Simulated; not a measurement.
Cells marked so need not be the phases stable at ambient conditions, and some may be hypothetical.

By PBEsol, each system below comes out a metal.

G/A = (e²/h) × open channels of both spins per area, as a mean over 0.1 eV about the Fermi level, without spin-orbit coupling, for the cells as given.

A. MnIr (P4/mmm, not sure to be the ambient phase, 2 atoms a cell, 13.0 Å³ an atom, -12 GPa at this level), current normal to (100), imposed ferromagnetic order
B. NiH (Fm-3m, rock salt, not sure to be the ambient phase, 2 atoms a cell, 6.2 Å³ an atom), current normal to (111)
C. V3Ir (Pm-3n, A15 (Cr3Si type), not sure to be the ambient phase, 8 atoms a cell, 13.5 Å³ an atom, -5 GPa at this level), current normal to (001)
D. BePd₂ (I4/mmm, not sure to be the ambient phase, 3 atoms a cell, 12.4 Å³ an atom, -4 GPa at this level), current normal to (001)

Problem. Put the candidates in order of ballistic conductance per area, highest first, for PBEsol.

Solution. A (1.5 × 10¹⁵ S/m²), B (1.0 × 10¹⁵ S/m²), D (0.73 × 10¹⁵ S/m²), C (0.59 × 10¹⁵ S/m²)
